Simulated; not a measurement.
**rock-salt TiN (0 0 1) on Ge0.875Sn0.125, ordered (0 0 1) (film strained to the substrate, started from cuts of the bulks and a machine-learned relaxation)**

A periodic stack without vacuum, rock-salt TiN (0 0 1) on Ge0.875Sn0.125, ordered (0 0 1) (film strained to the substrate, started from cuts of the bulks and a machine-learned relaxation): substrate slab Sn3Ge15, film N24Ti24, surface cells [[0, 1], [-1, 0]] and [[2, 0], [2, 2]], film strained by -2.1 and -2.1 %, outermost planes GeSn/GeSn and NTi/NTi as cut, which need not be the usual terminations and can put a slab off its formula.

The start was prepared with a machine-learned potential, and the result is one local minimum, with the in-plane cell held and forces under 0.04 eV/Å; the film can end far from its bulk form.

All values below come from PBE (plane waves to 420 eV, PAW). Spin–orbit coupling is left out; the runs are not spin-polarised. Its k-point mesh 5×5×1, Fermi–Dirac width 0.05 eV.

interface area: 34.6 Å²
period: 27.95 Å
gaps between the outermost planes at the two interfaces: 2.75 and 2.74 Å
Sn–Ti contacts across the interfaces within 1.22 times the sum of covalent radii: 2, mean 2.94 Å
Ge–Ti contacts across the interfaces within 1.22 times the sum of covalent radii: 2, mean 2.82 Å

```
CELL_PARAMETERS angstrom
      5.88231    -0.00036    -0.04871
     -0.00041     5.88178    -0.09282
     -1.20951     2.01420    27.93240
ATOMIC_POSITIONS crystal
  Sn 0.48869 0.91113 0.05188
  Ge 0.14897 0.56908 0.05092
  Sn 0.62368 0.95220 0.25936
  Ge 0.14432 0.45220 0.25940
  Ge 0.85640 0.73504 0.10252
  Ge 0.34005 0.25119 0.10333
  Ge 0.09809 0.98779 0.15409
  Ge 0.62099 0.47040 0.15411
  Ge 0.36171 0.70673 0.20206
  Ge 0.88273 0.22425 0.20801
  Sn 0.59261 0.99360 0.46683
  Ge 0.25346 0.33578 0.46782
  Ge 0.90824 0.68083 0.31073
  Ge 0.39054 0.19821 0.31669
  Ge 0.15081 0.91644 0.36463
  Ge 0.67381 0.43392 0.36467
  Ge 0.41826 0.65403 0.41540
  Ge 0.93560 0.17013 0.41626
  N  0.73138 0.85820 0.64355
  N  0.23105 0.85817 0.64329
  N  0.73145 0.35850 0.64341
  N  0.23120 0.35836 0.64354
  N  0.96224 0.62914 0.56638
  N  0.46260 0.62807 0.56710
  N  0.96277 0.12855 0.56706
  N  0.46257 0.12871 0.56968
  N  0.76892 0.81748 0.79715
  N  0.26864 0.81757 0.79668
  N  0.76881 0.31766 0.79684
  N  0.26872 0.31768 0.79718
  N  0.00020 0.58763 0.72138
  N  0.50033 0.58752 0.72186
  N  0.00044 0.08755 0.72188
  N  0.50031 0.08776 0.72157
  N  0.80713 0.77671 0.95119
  N  0.30564 0.77635 0.94931
  N  0.80692 0.27609 0.95272
  N  0.30676 0.27716 0.95114
  N  0.03785 0.54686 0.87503
  N  0.53829 0.54675 0.87524
  N  0.03797 0.04703 0.87527
  N  0.53820 0.04697 0.87514
  Ti 0.98203 0.60747 0.64529
  Ti 0.48118 0.60752 0.64458
  Ti 0.98201 0.10833 0.64459
  Ti 0.48137 0.10838 0.64488
  Ti 0.71325 0.87799 0.56850
  Ti 0.21396 0.87787 0.57105
  Ti 0.71341 0.37723 0.57113
  Ti 0.21292 0.37833 0.56670
  Ti 0.01876 0.56728 0.79778
  Ti 0.51943 0.56703 0.79887
  Ti 0.01920 0.06733 0.79888
  Ti 0.51892 0.06725 0.79802
  Ti 0.74986 0.83806 0.72058
  Ti 0.24981 0.83797 0.71987
  Ti 0.75015 0.33810 0.72004
  Ti 0.24991 0.33791 0.72055
  Ti 0.05744 0.52695 0.95198
  Ti 0.55577 0.52792 0.94744
  Ti 0.05604 0.02752 0.94750
  Ti 0.55672 0.02724 0.95015
  Ti 0.78828 0.79696 0.87373
  Ti 0.28747 0.79704 0.87401
  Ti 0.78802 0.29749 0.87369
  Ti 0.28736 0.29778 0.87376
```
